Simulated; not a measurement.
**GeAs (space group C2/m, No. 12; the known layered structure type of GeAs, relaxed here; the b axis lies in the plane of the layers)**

```cif
data_As12Ge12
_chemical_formula_sum 'Ge12 As12'
_space_group_name_H-M_alt 'C2/m'
_space_group_IT_number 12
_space_group_name_Hall '-C 2y'
_cell_length_a 15.23060
_cell_length_b 3.82400
_cell_length_c 9.39296
_cell_angle_alpha 90.000
_cell_angle_beta 99.330
_cell_angle_gamma 90.000
loop_
_space_group_symop_operation_xyz
  'x, y, z'
  '-x, -y, -z'
  '-x, y, -z'
  'x, -y, z'
  'x+1/2, y+1/2, z'
  '-x+1/2, -y+1/2, -z'
  '-x+1/2, y+1/2, -z'
  'x+1/2, -y+1/2, z'
loop_
_atom_site_label
_atom_site_type_symbol
_atom_site_symmetry_multiplicity
_atom_site_Wyckoff_symbol
_atom_site_fract_x
_atom_site_fract_y
_atom_site_fract_z
_atom_site_occupancy
Ge1 Ge 4 i 0.37392 0.00000 0.07365 1
Ge2 Ge 4 i 0.25237 0.00000 0.21584 1
Ge3 Ge 4 i 0.06928 0.00000 0.58899 1
As1 As 4 i 0.02956 0.00000 0.83608 1
As2 As 4 i 0.14849 0.50000 0.19244 1
As3 As 4 i 0.33679 0.00000 0.46200 1
```
(The calculation used a cell of 12 atoms; values per cell refer to that cell.)

Method: PBEsol, PAW, 420 eV (spin-orbit coupling left out). k-mesh 7×7×3 (Γ-centred); smearing 0.05 eV (Fermi–Dirac).

| Property | Result |
|---|---|
| Volume per atom | 22.49 Å³ |
| Density | 5.45 g/cm³ |
| Band gap | 0.17 eV (uncertain: the edges found on the path are not clean extrema) |
| Total energy | -4533.288 eV/atom (σ→0; compares only within this code and set-up) |

No phonon test of stability was made. No dispersion term is included in the PBEsol runs. A zero or small gap of GeAs can be the functional's error rather than a property of the material.
